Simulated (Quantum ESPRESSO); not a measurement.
Output of a Quantum ESPRESSO run (abridged):

```
     Message from routine setup:
     using ibrav=0 with symmetry is DISCOURAGED, use correct ibrav instead
     G-vector sticks info
     --------------------
     sticks:   dense  smooth     PW     G-vecs:    dense   smooth      PW
     Sum        2041    1637    473                81811    58589    9167

     bravais-lattice index     =            0
     lattice parameter (alat)  =      10.2627  a.u.
     unit-cell volume          =    1226.0007 (a.u.)^3
     number of atoms/cell      =           16
     number of atomic types    =            3
     number of electrons       =       136.00
     number of Kohn-Sham states=           82
     kinetic-energy cutoff     =      50.0000  Ry
     charge density cutoff     =     250.0000  Ry
     scf convergence threshold =      1.0E-10
     mixing beta               =       0.7000
     number of iterations used =            8  plain     mixing
     Exchange-correlation= SLA  PW   PSX  PSC
                           (   1   4  10   8   0   0   0)

     crystal axes: (cart. coord. in units of alat)
               a(1) = (   1.000000   0.000000   0.000000 )
               a(2) = (  -0.294970   0.974010   0.000000 )
               a(3) = (  -0.265604  -0.419456   1.164492 )

     reciprocal axes: (cart. coord. in units 2 pi/alat)
               b(1) = (  1.000000  0.302841  0.337171 )
               b(2) = ( -0.000000  1.026683  0.369816 )
               b(3) = (  0.000000 -0.000000  0.858743 )

     ./o_pbesol_v1.2.uspp.F.UPF
     Pseudo is Ultrasoft + core correction, Zval =  6.0
     Using radial grid of  737 points,  5 beta functions with:
     Q(r) pseudized with  8 coefficients,  rinner =    0.900   0.900   0.900
                                                       0.900   0.900

     ./ca_pbesol_v1.uspp.F.UPF
     Pseudo is Ultrasoft + core correction, Zval = 10.0
     Using radial grid of  845 points,  6 beta functions with:
   [... lines left out ...]
         9        O      tau(   9) = (   0.6632348  -0.0114416   0.6591026  )
        10        O      tau(  10) = (  -0.2238096   0.5659960   0.5053896  )
        11        O      tau(  11) = (  -0.1888128   0.2350997   1.0724973  )
        12        O      tau(  12) = (   0.6282379   0.3194547   0.0919949  )
        13        O      tau(  13) = (   0.5138044   0.8264662   0.1094623  )
        14        O      tau(  14) = (  -0.0743793  -0.2719118   1.0550299  )
        15        Ge     tau(  15) = (  -0.1056772  -0.0074992   0.8807054  )
        16        Ge     tau(  16) = (   0.5451023   0.5620535   0.2837867  )

     number of k points=    26  Marzari-Vanderbilt smearing, width (Ry)=  0.0100
                       cart. coord. in units 2pi/alat
        k(    1) = (   0.0000000   0.0000000   0.0000000), wk =   0.0416667
        k(    2) = (   0.0000000   0.0000000   0.2862478), wk =   0.0833333
        k(    3) = (   0.0000000   0.2566708   0.0924541), wk =   0.0833333
   [... 23 lines left out ...]

     Dense  grid:    81811 G-vectors     FFT dimensions: (  54,  54,  72)

     Smooth grid:    58589 G-vectors     FFT dimensions: (  48,  48,  60)

     Initial potential from superposition of free atoms

     starting charge     135.9864, renormalised to     136.0000
     Self-consistent Calculation

     iteration #  1     ecut=    50.00 Ry     beta= 0.70
     Davidson diagonalization with overlap
     ethr =  1.00E-02,  avg # of iterations =  2.0

     total energy              =   -1324.15248288 Ry
     estimated scf accuracy    <       3.58744066 Ry

     iteration #  2     ecut=    50.00 Ry     beta= 0.70
     Davidson diagonalization with overlap
     ethr =  2.64E-03,  avg # of iterations =  3.0

     total energy              =   -1325.11198382 Ry
     estimated scf accuracy    <       3.66897073 Ry

     iteration #  3     ecut=    50.00 Ry     beta= 0.70
     Davidson diagonalization with overlap
     ethr =  2.64E-03,  avg # of iterations =  2.0

     total energy              =   -1325.78701252 Ry
     estimated scf accuracy    <       0.03224582 Ry

   [... 9 blocks of this kind left out ...]

     iteration # 13     ecut=    50.00 Ry     beta= 0.70
     Davidson diagonalization with overlap
     ethr =  9.56E-13,  avg # of iterations =  2.0

     total energy              =   -1325.80379856 Ry
     estimated scf accuracy    <          1.5E-10 Ry

     iteration # 14     ecut=    50.00 Ry     beta= 0.70
     Davidson diagonalization with overlap
     ethr =  1.07E-13,  avg # of iterations =  2.3
     End of self-consistent calculation

          k = 0.0000 0.0000 0.0000 (  7325 PWs)   bands (ev):

   -29.7738 -29.7656 -15.8406 -15.8129 -15.7766 -15.7315 -15.7150 -15.6815
   -15.6749 -15.5891 -15.5707 -15.5494 -15.5164 -15.4743 -15.4690 -15.4443
   -15.4113 -15.4050 -15.4016 -15.3865 -15.3852 -15.3776 -11.5592 -11.3712
   -11.3003 -11.1789 -11.1340 -11.0043 -10.9132 -10.3598  -9.2910  -9.1989
    -8.9915  -8.8216  -8.7596  -8.5605  -8.4593  -8.2538  -1.0243  -0.5885
    -0.0856   1.7735   2.3703   2.5662   2.9619   3.3769   3.4348   4.2898
     4.3724   4.7786   4.9702   5.0243   5.1952   5.9021   5.9054   6.1510
     6.1690   6.2124   6.2714   6.4130   6.6657   6.7679   6.8432   6.9808
     7.0921   7.1004   7.4676   7.8327  10.7315  13.3137  13.7511  14.4804
    14.5068  14.8107  15.0270  15.1680  15.3161  15.7506  15.8116  16.0358
    16.0833  16.1999

          k = 0.0000 0.0000 0.2862 (  7314 PWs)   bands (ev):

   -29.7719 -29.7675 -15.8346 -15.7907 -15.7724 -15.7213 -15.7154 -15.6922
   -15.6678 -15.6134 -15.5869 -15.5482 -15.5176 -15.4737 -15.4685 -15.4447
   -15.4136 -15.4047 -15.4016 -15.3862 -15.3857 -15.3780 -11.5297 -11.4162
   -11.2872 -11.2439 -11.0719 -11.0329 -10.7815 -10.4517  -9.4861  -9.2278
    -9.0634  -8.8934  -8.5398  -8.4888  -8.3811  -8.1552  -1.3772  -1.1444
     0.6364   1.5989   2.7457   2.8479   2.9334   3.2800   3.5354   3.8749
     4.5917   4.9458   5.0273   5.2575   5.3094   5.8124   5.8565   5.9916
     6.2023   6.2517   6.2709   6.3673   6.4534   6.6945   6.8289   6.8547
     6.9871   7.0904   7.3557   7.5961  11.6506  12.9992  13.6462  13.9228
    14.5584  14.8376  15.1135  15.1629  15.4197  15.5897  15.7063  15.9826
    16.2786  16.5962

   [... 24 blocks of this kind left out ...]

     the Fermi energy is     8.8506 ev

!    total energy              =   -1325.80379856 Ry
     estimated scf accuracy    <          1.2E-11 Ry
     smearing contrib. (-TS)   =       0.00000000 Ry
     internal energy E=F+TS    =   -1325.80379856 Ry

     The total energy is F=E-TS. E is the sum of the following terms:
     one-electron contribution =    -670.95921067 Ry
   [... lines left out ...]
     atom    4 type  2   force =     0.00167762   -0.00116034   -0.00106684
     atom    5 type  3   force =     0.00000000    0.00000000    0.00000000
     atom    6 type  1   force =    -0.02027893   -0.01464844    0.01349718
     atom    7 type  1   force =     0.02027893    0.01464844   -0.01349718
     atom    8 type  3   force =     0.00000000    0.00000000    0.00000000
     atom    9 type  1   force =    -0.02954914    0.00877097   -0.02502443
     atom   10 type  1   force =     0.02954914   -0.00877097    0.02502443
     atom   11 type  1   force =    -0.01236423    0.01722572    0.00852323
     atom   12 type  1   force =     0.01236423   -0.01722572   -0.00852323
     atom   13 type  1   force =     0.00280217    0.03285381   -0.02147929
     atom   14 type  1   force =    -0.00280217   -0.03285381    0.02147929
     atom   15 type  3   force =     0.01056653    0.00185343    0.00292376
     atom   16 type  3   force =    -0.01056653   -0.00185343   -0.00292376

     Total force =     0.097742     Total SCF correction =     0.000006

          total   stress  (Ry/bohr**3)                   (kbar)     P=       22.31
   0.00012603   0.00000119  -0.00000702           18.54        0.17       -1.03
   0.00000119   0.00016521  -0.00005367            0.17       24.30       -7.89
  -0.00000702  -0.00005367   0.00016367           -1.03       -7.89       24.08

   JOB DONE.
```

Task: What input produced this log?

Result: Other spellings and defaults could give the same log, and not every line can be read from it. The input that was run (DFT, PBEsol, plane waves, GBRV 1.5 ultrasoft (PBESOL) pseudopotentials):

```fortran
&control
  calculation = 'scf'
  outdir = './out'
  pseudo_dir = './'
  tprnfor = .true.
  tstress = .true.
/
&system
  ibrav = 0
  nat = 16
  ntyp = 3
  ecutwfc = 50
  ecutrho = 250
  occupations = 'smearing'
  smearing = 'cold'
  degauss = 0.0099958
/
&electrons
  conv_thr = 1.0d-10
  mixing_beta = 0.7
/
ATOMIC_SPECIES
O     15.9990  o_pbesol_v1.2.uspp.F.UPF
Ca    40.0780  ca_pbesol_v1.uspp.F.UPF
Ge    72.6300  ge_pbesol_v1.4.uspp.F.UPF
CELL_PARAMETERS angstrom
   5.4308110000     0.0000000000     0.0000000000
  -1.6019290000     5.2896650000     0.0000000000
  -1.4424470000    -2.2779850000     6.3241370000
ATOMIC_POSITIONS crystal
O     0.5730000000    0.9310000000    0.7490000000
O     0.4270000000    0.0690000000    0.2510000000
Ca    0.8399000000    0.6787000000    0.7336000000
Ca    0.1601000000    0.3213000000    0.2664000000
Ge    0.5000000000    0.0000000000    0.0000000000
O     0.5790000000    0.6870000000    0.3850000000
O     0.4210000000    0.3130000000    0.6150000000
Ge    0.5000000000    0.0000000000    0.5000000000
O     0.8820000000    0.2320000000    0.5660000000
O     0.1180000000    0.7680000000    0.4340000000
O     0.2440000000    0.6380000000    0.9210000000
O     0.7560000000    0.3620000000    0.0790000000
O     0.8010000000    0.8890000000    0.0940000000
O     0.1990000000    0.1110000000    0.9060000000
Ge    0.1890000000    0.3180000000    0.7563000000
Ge    0.8110000000    0.6820000000    0.2437000000
K_POINTS automatic
4 4 3  0 0 0
```

The starting cell comes from a database of published, mostly measured structures (it also holds non-ambient and calculated ones), without a prior relaxation at this level. Forces in this geometry exceed 1 eV/Å.
